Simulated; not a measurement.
**(B,Al)N: AlBN₂**

A 32-atom cell of (B,Al)N started in the wurtzite structure, site fractions B 0.500, Al 0.500, short-range order +0.50 in the first shell of the mixed sites (0 is random, a negative value favours unlike neighbours), space group P3m1 at the end, an ordered arrangement that its symmetry holds.

The mixing enthalpy is taken against the end members in the wurtzite type (which need not be the stable form of BN), relaxed in the same cell and mesh.

All values below come from PBE (plane waves to 420 eV, PAW). Scalar-relativistic, without spin–orbit coupling; PBE gaps are too small against experiment. Its k-point mesh 4×4×2, Fermi–Dirac width 0.01 eV.

The volume per atom is 8.32 Å³ and the B–N bonds comes out as 1.686 Å on average, from 1.522 to 1.737 (32). The Al–N bonds is 1.828 Å on average, from 1.806 to 1.903 (32), the mixing enthalpy per site of the mixed sublattice comes out as 710 meV and the departure of the mean lattice parameter from Vegard's line is +0.9 %. The PBE gap over the mesh and listed points off it is 3.99 eV.

```
CELL_PARAMETERS angstrom
      5.71869     0.00000     0.00000
     -2.85934     4.95253     0.00000
      0.00000     0.00000     9.39514
ATOMIC_POSITIONS crystal
  B  0.16666 0.33334 0.99398
  Al 0.16667 0.33333 0.51238
  B  0.16668 0.83336 0.99398
  Al 0.16667 0.83333 0.51238
  B  0.66668 0.33333 0.99398
  Al 0.66667 0.33333 0.51238
  B  0.66665 0.83331 0.99398
  Al 0.66667 0.83333 0.51238
  Al 0.33334 0.16667 0.23410
  B  0.33333 0.16666 0.77128
  Al 0.33333 0.66667 0.23410
  B  0.33334 0.66667 0.77128
  Al 0.83333 0.16666 0.23410
  B  0.83334 0.16667 0.77128
  Al 0.83334 0.66667 0.23410
  B  0.83333 0.66667 0.77128
  N  0.16666 0.33333 0.15602
  N  0.16667 0.33333 0.71497
  N  0.16667 0.83334 0.15602
  N  0.16666 0.83333 0.71497
  N  0.66667 0.33333 0.15602
  N  0.66666 0.33333 0.71497
  N  0.66666 0.83333 0.15602
  N  0.66667 0.83334 0.71497
  N  0.33333 0.16667 0.43269
  N  0.33332 0.16665 0.93658
  N  0.33333 0.66667 0.43269
  N  0.33334 0.66666 0.93658
  N  0.83333 0.16667 0.43269
  N  0.83334 0.16668 0.93658
  N  0.83333 0.66667 0.43269
  N  0.83333 0.66667 0.93658
```
